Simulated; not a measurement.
**Mg₂NbN₃ (Cmcm, No. 63, 12 atoms in the cell; start mp-1029408)**

The numbers are results of LDA (plane waves, PAW), not measurements.

Settings: plane-wave cutoff 520 eV, 8×8×6 k mesh (along the axes of the cell as run), Fermi–Dirac smearing 0.01 eV, no spin polarisation, scalar-relativistic PAW data made under PBE.

Cell (relaxed at this level):

```
Mg2NbN3
1.0
    5.23569    -3.16756     0.00000
    5.23569     3.16756     0.00000
    0.00000     0.00000     4.28616
Mg Nb N
4 2 6
Direct
  0.98769   0.66988   0.07133
  0.01231   0.33012   0.57133
  0.33012   0.01231   0.07133
  0.66988   0.98769   0.57133
  0.67388   0.32612   0.07133
  0.32612   0.67388   0.57133
  0.01431   0.67282   0.57133
  0.98569   0.32718   0.07133
  0.32718   0.98569   0.57133
  0.67282   0.01431   0.07133
  0.64688   0.35312   0.57133
  0.35312   0.64688   0.07133
```

band gap: 1.61 eV
smallest direct gap on the k points sampled: 1.72 eV

Spin–orbit coupling is not included.

A start named mp-… is a Materials Project structure, which need not be a measured phase.
